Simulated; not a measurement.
Here is the system:

```xyz
2
Lattice="0.0575 3.0853 3.0853 3.0853 0.0575 3.0853 3.0853 3.0853 0.0575" Properties=species:S:1:pos:R:3 pbc="T T T"
In     4.6802     4.6802     4.6802
As    -0.0091    -0.0091    -0.0091
```

Calculation: PBEsol, rigid bands (plane waves, PAW, scalar-relativistic). Condition of this run: uniaxial stress along [111] of -2 GPa (compression positive) (the target of the relaxation). Geometry: cell and atoms relaxed with PBEsol, then loaded as said.

Question: Is this a good metal at this level?

Answer: No. No gap is resolved, and few carriers conduct, as in a semimetal or a zero-gap semiconductor. N(E_F) = 0.0056 states/eV a cell at 300 K and the Drude plasma energy along each Cartesian axis is 0.21 eV, far under that of a simple or noble metal.

Spin-orbit coupling is left out; it can open or close a small gap. Real InAs is a narrow-gap semiconductor, and semilocal functionals such as PBEsol tend to close its gap.
